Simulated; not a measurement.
Start from AlBiO$_{3}$ in the cubic perovskite structure (space group Pm-3m, No. 221; a = 3.753 Å; a cell from a computed database, its experimental status unchecked). Axes: x, y, z lie along the cube axes.

Levels (PAW): PBEsol (420 eV, without spin-orbit coupling); HSE06 (420 eV, scalar-relativistic without spin-orbit coupling).

Its gap is 1.54 eV with PBEsol and 2.82 eV with HSE06.

The change: the cell is stretched by 4.00 % along z with no lateral relaxation, atoms relaxed at fixed cell.

With PBEsol the gap becomes 1.06 eV.

**Question.** If the HSE06 correction stayed the same, what would the HSE06 gap be, and what does the HSE06 run give?

**Answer.** A rigid correction of +1.28 eV gives 2.34 eV. The HSE06 run gives 2.31 eV, so the two effects roughly add.

Single points use the geometry relaxed with PBEsol. HSE06 gaps are upper bounds (no full band path). Spin-orbit coupling, missing from the scalar runs, can matter with Bi. The cells carry an imposed strain or load. Stability against distortions was not tested. Many cubic perovskites are stable only at high temperature; tilts and polar distortions were not tested.
